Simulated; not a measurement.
```
CELL_PARAMETERS angstrom
      5.79428     0.00000     0.00000
     -2.89714     5.01800     0.00000
      0.00000     0.00000    30.68000
ATOMIC_POSITIONS crystal
  S  0.32863 0.99954 0.29665
  S  0.67091 0.67137 0.29665
  S  0.00046 0.32909 0.29665
  Ta 0.00000 0.00000 0.34851
  Ta 0.33333 0.66667 0.34624
  Ta 0.66667 0.33333 0.34580
  S  0.34315 0.34210 0.39806
  S  0.65790 0.00105 0.39806
  S  0.99895 0.65685 0.39806
  Al 0.00000 0.00000 0.48078
  Al 0.99763 0.50653 0.47675
  Al 0.50891 0.00237 0.47675
  Al 0.49347 0.49109 0.47675
  Al 0.83434 0.66514 0.55238
  Al 0.83080 0.16566 0.55238
  Al 0.33333 0.66667 0.55171
  Al 0.33486 0.16920 0.55238
  Al 0.66667 0.83333 0.62514
  Al 0.66667 0.33333 0.62546
  Al 0.16667 0.83333 0.62514
  Al 0.16667 0.33333 0.62514
  Al 0.00000 0.00000 0.69980
  Al 0.00000 0.50000 0.69965
  Al 0.50000 0.00000 0.69965
  Al 0.50000 0.50000 0.69965
```

These are PBE+D3(BJ) (plane waves to 420 eV, PAW) values and carry that method's errors. No spin–orbit coupling; the runs are not spin-polarised. Its k-point mesh 9×9×1, Fermi–Dirac width 0.05 eV. A dipole correction is on.

Name the layers and their stacking, and give its binding.

Al-slab (2×2) on TaS2-1T (√3×√3), started at antiparallel, no shift (layers strained to one cell); the local minimum reached from a spacing of 2.9 Å, and another start can end elsewhere.
```
Item                                                                            Value
-------------------------------------------------------------------  ----------------
step of the vacuum level across the stack (top less bottom)                  -1.17 eV
in-plane strain of Al-slab against the same thin slab relaxed alone            +5.1 %
interaction energy of the frozen layers                                  -69.1 meV/Å²
interaction energy without the D3 term at this geometry                  -24.7 meV/Å²
work functions of the lower and upper faces                          5.21 and 4.04 eV
```
